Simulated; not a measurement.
## H on the unreconstructed (100) surface of rock-salt YN (top plane N + Y), one in a 2x2 cell, started at the site 'top N'

Method: r2SCAN, at the PBE geometry and the start's symmetry (plane waves to 500 eV, PAW).

Set-up: 33 atoms, 7.3 Å thick at the start under the adsorbate (thin: gaps and levels are the slab's own); mesh 3x3x1; 0.01 eV smearing; dipole correction on; single point; on the structure that PBE left, with the lower two of the four layers held fixed (forces of up to 0.6 eV/Å remain on them, so the small adsorption energy could shift if they relaxed); spin-polarised, no spin-orbit, no U, no dispersion correction. The slab shows no gap on its mesh. The starting moment vanished. The program's check for a lower electronic state was not made.

```
Quantity                                                                                       Result
--------------------------------------------------------------  -------------------------------------
adsorption energy against ½ H2(g) at the same level                                         -0.067 eV
work function of the top face                                                                 1.23 eV
shift of the top vacuum level against the same slab when clean                               -0.67 eV
height of the binding atom over the top host atoms                                           115.1 pm
magnetic moment of the cell                                                                   0.00 μB
nearest host atoms of the binding atom                          N at 1.04 Å, Y at 2.78 Å, Y at 2.78 Å
host atoms bonded to the adsorbate at the end                                                       N
cost                                                            about 8 core-minutes (a rough figure)
```

More negative is more strongly bound.
